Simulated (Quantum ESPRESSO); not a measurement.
# Worked example: self-consistent single point of Sr3GeO (Pnma, 20 atoms in the cell) in Quantum ESPRESSO

Method of the run: PBEsol, GBRV 1.5 ultrasoft (PBESOL) pseudopotentials (plane waves; Quantum ESPRESSO 7.5).

Input as run:

```fortran
&CONTROL
 calculation = 'scf',
 prefix = 'sr3geo',
 outdir = './out',
 pseudo_dir = './',
 tprnfor = .true.,
 tstress = .true.,
/
&SYSTEM
 ibrav = 0,
 nat = 20,
 ntyp = 3,
 ecutwfc = 50,
 ecutrho = 250,
 occupations = 'smearing',
 smearing = 'gaussian',
 degauss = 0.0036749,
/
&ELECTRONS
 conv_thr = 1.0e-11,
 mixing_beta = 0.3,
/
ATOMIC_SPECIES
Sr    87.6200  sr_pbesol_v1.uspp.F.UPF
Ge    72.6300  ge_pbesol_v1.4.uspp.F.UPF
O     15.9990  o_pbesol_v1.2.uspp.F.UPF
ATOMIC_POSITIONS {crystal}
Sr    0.78065000    0.96927000    0.21856000
Sr    0.21935000    0.03073000    0.78144000
Sr    0.71935000    0.03073000    0.71856000
Sr    0.28065000    0.96927000    0.28144000
Sr    0.28065000    0.53073000    0.28144000
Sr    0.71935000    0.46927000    0.71856000
Sr    0.21935000    0.46927000    0.78144000
Sr    0.78065000    0.53073000    0.21856000
Sr    0.48996000    0.75000000    0.94086000
Sr    0.51004000    0.25000000    0.05914000
Sr    0.01004000    0.25000000    0.44086000
Sr    0.98996000    0.75000000    0.55914000
Ge    0.02470000    0.75000000    0.00544000
Ge    0.97530000    0.25000000    0.99456000
Ge    0.47530000    0.25000000    0.50544000
Ge    0.52470000    0.75000000    0.49456000
O     0.00000000    0.50000000    0.50000000
O     0.50000000    0.50000000    0.00000000
O     0.50000000    0.00000000    0.00000000
O     0.00000000    0.00000000    0.50000000
K_POINTS {automatic}
2 2 2  0 0 0
CELL_PARAMETERS {bohr}
  13.45618226     0.00000000     0.00000000
   0.00000000    19.01391215     0.00000000
   0.00000000     0.00000000    13.40597035
```

The program printed (abridged):

```
     Message from routine setup:
     using ibrav=0 with symmetry is DISCOURAGED, use correct ibrav instead
     G-vector sticks info
     --------------------
     sticks:   dense  smooth     PW     G-vecs:    dense   smooth      PW
     Sum        5081    4073   1123               228999   163797   23897

     bravais-lattice index     =            0
     lattice parameter (alat)  =      13.4562  a.u.
     unit-cell volume          =    3429.9801 (a.u.)^3
     number of atoms/cell      =           20
     number of atomic types    =            3
     number of electrons       =       200.00
     number of Kohn-Sham states=          120
     kinetic-energy cutoff     =      50.0000  Ry
     charge density cutoff     =     250.0000  Ry
     scf convergence threshold =      1.0E-11
     mixing beta               =       0.3000
     number of iterations used =            8  plain     mixing
     Exchange-correlation= SLA  PW   PSX  PSC
                           (   1   4  10   8   0   0   0)

     crystal axes: (cart. coord. in units of alat)
               a(1) = (   1.000000   0.000000   0.000000 )
               a(2) = (   0.000000   1.413024   0.000000 )
               a(3) = (   0.000000   0.000000   0.996268 )

     reciprocal axes: (cart. coord. in units 2 pi/alat)
               b(1) = (  1.000000  0.000000  0.000000 )
               b(2) = (  0.000000  0.707702  0.000000 )
               b(3) = (  0.000000  0.000000  1.003745 )

     ./sr_pbesol_v1.uspp.F.UPF
     Pseudo is Ultrasoft + core correction, Zval = 10.0
     Using radial grid of  883 points,  6 beta functions with:
     Q(r) pseudized with  6 coefficients,  rinner =    1.400   1.400   1.400
                                                       1.400   1.400

     ./ge_pbesol_v1.4.uspp.F.UPF
     Pseudo is Ultrasoft + core correction, Zval = 14.0
     Using radial grid of  873 points,  6 beta functions with:
   [... lines left out ...]
        18        O      tau(  18) = (   0.5000000   0.7065121   0.0000000  )
        19        O      tau(  19) = (   0.5000000   0.0000000   0.0000000  )
        20        O      tau(  20) = (   0.0000000   0.0000000   0.4981342  )

     number of k points=     8  Gaussian smearing, width (Ry)=  0.0037
                       cart. coord. in units 2pi/alat
        k(    1) = (   0.0000000   0.0000000   0.0000000), wk =   0.2500000
        k(    2) = (   0.0000000   0.0000000  -0.5018727), wk =   0.2500000
        k(    3) = (   0.0000000  -0.3538510   0.0000000), wk =   0.2500000
        k(    4) = (   0.0000000  -0.3538510  -0.5018727), wk =   0.2500000
        k(    5) = (  -0.5000000   0.0000000   0.0000000), wk =   0.2500000
        k(    6) = (  -0.5000000   0.0000000  -0.5018727), wk =   0.2500000
        k(    7) = (  -0.5000000  -0.3538510   0.0000000), wk =   0.2500000
        k(    8) = (  -0.5000000  -0.3538510  -0.5018727), wk =   0.2500000

     Dense  grid:   228999 G-vectors     FFT dimensions: (  72,  96,  72)

     Smooth grid:   163797 G-vectors     FFT dimensions: (  64,  90,  64)

     Initial potential from superposition of free atoms

     starting charge     199.6276, renormalised to     200.0000

     negative rho (up, down):  7.549E-01 0.000E+00
     Self-consistent Calculation

     iteration #  1     ecut=    50.00 Ry     beta= 0.30
     Davidson diagonalization with overlap
     ethr =  1.00E-02,  avg # of iterations =  2.0

     negative rho (up, down):  7.592E-01 0.000E+00

     total energy              =   -1823.30408842 Ry
     estimated scf accuracy    <       4.14093335 Ry

     iteration #  2     ecut=    50.00 Ry     beta= 0.30
     Davidson diagonalization with overlap
     ethr =  2.07E-03,  avg # of iterations =  2.9

     negative rho (up, down):  7.656E-01 0.000E+00

     total energy              =   -1823.94524230 Ry
     estimated scf accuracy    <       0.24736064 Ry

     iteration #  3     ecut=    50.00 Ry     beta= 0.30
     Davidson diagonalization with overlap
     ethr =  1.24E-04,  avg # of iterations =  5.4

     negative rho (up, down):  7.761E-01 0.000E+00

     total energy              =   -1823.94269303 Ry
     estimated scf accuracy    <       0.09680315 Ry

   [... 11 blocks of this kind left out ...]

     iteration # 15     ecut=    50.00 Ry     beta= 0.30
     Davidson diagonalization with overlap
     ethr =  1.00E-13,  avg # of iterations =  5.0

     negative rho (up, down):  7.830E-01 0.000E+00

     total energy              =   -1823.95312942 Ry
     estimated scf accuracy    <          8.1E-11 Ry

     iteration # 16     ecut=    50.00 Ry     beta= 0.30
     Davidson diagonalization with overlap
     ethr =  1.00E-13,  avg # of iterations =  2.0

     negative rho (up, down):  7.830E-01 0.000E+00
     End of self-consistent calculation

          k = 0.0000 0.0000 0.0000 ( 20395 PWs)   bands (ev):

   -26.5538 -26.4998 -26.4742 -26.4731 -26.4711 -26.4551 -26.4532 -26.4496
   -26.4480 -26.4227 -26.4099 -26.4082 -14.3070 -14.3070 -14.3069 -14.3067
   -14.3043 -14.3041 -14.3041 -14.3040 -14.3018 -14.3017 -14.3016 -14.3015
   -14.3003 -14.3003 -14.3000 -14.2999 -14.2930 -14.2927 -14.2926 -14.2923
   -10.8063 -10.4380  -9.9891  -9.2556  -8.9911  -8.9626  -8.9508  -8.8959
    -8.8783  -8.8762  -8.8740  -8.8625  -8.8147  -8.6873  -8.6562  -8.6310
    -8.6104  -8.5742  -8.5635  -8.5372  -8.5278  -8.5217  -8.5125  -8.4881
    -8.4782  -8.3527  -8.3342  -8.3030  -8.2953  -8.2906  -8.2887  -8.2836
    -8.2815  -8.2763  -8.2708  -8.2685  -8.2035  -7.5556  -7.1685  -6.8766
     1.3579   1.7994   1.8338   1.9630   4.2169   4.2368   4.2547   4.3306
     4.3850   4.5580   5.3483   5.4535   5.4935   5.5818   5.5950   5.6184
     6.3673   7.2947   7.3049   8.0345   8.0655   8.0662   8.1518   8.2870
     8.3423   8.8487   8.8616   8.8685   9.1732   9.2719   9.7764   9.9559
    10.0469  10.0740  10.0992  10.1181  10.2315  10.4693  10.6038  10.6404
    10.6873  10.9859  11.3007  11.4937  11.9147  11.9442  12.0189  12.0880

          k = 0.0000 0.0000-0.5019 ( 20498 PWs)   bands (ev):

   -26.5218 -26.5218 -26.4766 -26.4766 -26.4726 -26.4726 -26.4307 -26.4307
   -26.4298 -26.4298 -26.4281 -26.4281 -14.3071 -14.3071 -14.3070 -14.3070
   -14.3042 -14.3042 -14.3041 -14.3041 -14.3020 -14.3020 -14.3015 -14.3015
   -14.3003 -14.3003 -14.2999 -14.2999 -14.2928 -14.2928 -14.2926 -14.2926
   -10.4724 -10.4724 -10.0436 -10.0436  -8.8779  -8.8779  -8.8358  -8.8358
    -8.8217  -8.8217  -8.7691  -8.7691  -8.7310  -8.7310  -8.6930  -8.6930
    -8.5986  -8.5986  -8.5850  -8.5850  -8.4772  -8.4772  -8.4332  -8.4332
    -8.3839  -8.3839  -8.3807  -8.3807  -8.3584  -8.3584  -8.3385  -8.3385
    -8.3051  -8.3051  -8.2793  -8.2793  -7.6393  -7.6393  -7.2246  -7.2246
     1.7178   1.7178   1.8848   1.8848   4.3670   4.3670   4.7775   4.7775
     4.8364   4.8364   4.9445   4.9445   4.9703   4.9703   5.4708   5.4708
   [... lines left out ...]
     the Fermi energy is     9.0224 ev
!    total energy              =   -1823.95312942 Ry
   [... lines left out ...]
     atom    9 type  1   force =    -0.00226485   -0.00000000   -0.00282246
     atom   10 type  1   force =     0.00226485    0.00000000    0.00282246
     atom   11 type  1   force =     0.00226485    0.00000000   -0.00282246
     atom   12 type  1   force =    -0.00226485    0.00000000    0.00282246
     atom   13 type  2   force =     0.00237809   -0.00000000    0.00158495
     atom   14 type  2   force =    -0.00237809    0.00000000   -0.00158495
     atom   15 type  2   force =    -0.00237809    0.00000000    0.00158495
     atom   16 type  2   force =     0.00237809   -0.00000000   -0.00158495
     atom   17 type  3   force =     0.00000000    0.00000000    0.00000000
     atom   18 type  3   force =     0.00000000   -0.00000000    0.00000000
     atom   19 type  3   force =     0.00000000    0.00000000   -0.00000000
     atom   20 type  3   force =     0.00000000    0.00000000   -0.00000000

     Total force =     0.009426     Total SCF correction =     0.000002

     negative rho (up, down):  7.830E-01 0.000E+00
          total   stress  (Ry/bohr**3)                   (kbar)     P=       -5.73
  -0.00004186   0.00000000   0.00000000           -6.16        0.00        0.00
   0.00000000  -0.00003906   0.00000000            0.00       -5.75        0.00
   0.00000000   0.00000000  -0.00003584            0.00        0.00       -5.27

   JOB DONE.
```

The run converged in 16 iterations.

The starting cell comes from a database of computed structures (which also holds hypothetical and non-ambient phases and stackings), without a prior relaxation at this level. Its lattice was rescaled by a random factor within 2.5 % of one.

Cost on one core of a shared machine: roughly 10 min.
